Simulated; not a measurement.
# A computed series for InAs: response to strain

Start from InAs in the zinc blende structure (space group F-43m, No. 216; a = 6.1863 Å). Axes: x, y, z lie along the cube axes.

Strains are applied to the cell and any free atomic positions relax.

Method: PBE (PAW, no spin-orbit coupling).

Notes on the quantities. energy relative to the base: free energy F.

```json
[
 {"case": "base", "energy relative to the base": "0 meV/atom", "volume per atom": "29.59 Å³"},
 {"case": "tensor shear ε_xy = +0.57 %", "energy relative to the base": "[?]", "volume per atom": "29.59 Å³"},
 {"case": "tensor shear ε_xy = +1.43 %", "energy relative to the base": "+2.5 meV/atom", "volume per atom": "29.59 Å³"},
 {"case": "tensor shear ε_xy = +2.00 %", "energy relative to the base": "[?]", "volume per atom": "29.58 Å³"},
 {"case": "tensor shear ε_xy = +0.86 %", "energy relative to the base": "+0.9 meV/atom", "volume per atom": "29.59 Å³"},
 {"case": "tensor shear ε_xy = +1.71 %", "energy relative to the base": "[?]", "volume per atom": "29.59 Å³"},
 {"case": "tensor shear ε_xy = +0.29 %", "energy relative to the base": "+0.1 meV/atom", "volume per atom": "29.59 Å³"},
 {"case": "tensor shear ε_xy = +1.14 %", "energy relative to the base": "[?]", "volume per atom": "29.59 Å³"}
]
```

Task: What belongs in the blanks?

Result: 
- tensor shear ε_xy = +0.57 %, energy relative to the base: +0.4 meV/atom
- tensor shear ε_xy = +2.00 %, energy relative to the base: +4.9 meV/atom
- tensor shear ε_xy = +1.71 %, energy relative to the base: +3.6 meV/atom
- tensor shear ε_xy = +1.14 %, energy relative to the base: +1.6 meV/atom

Stability against distortions was not tested. The final runs are not spin-polarised.
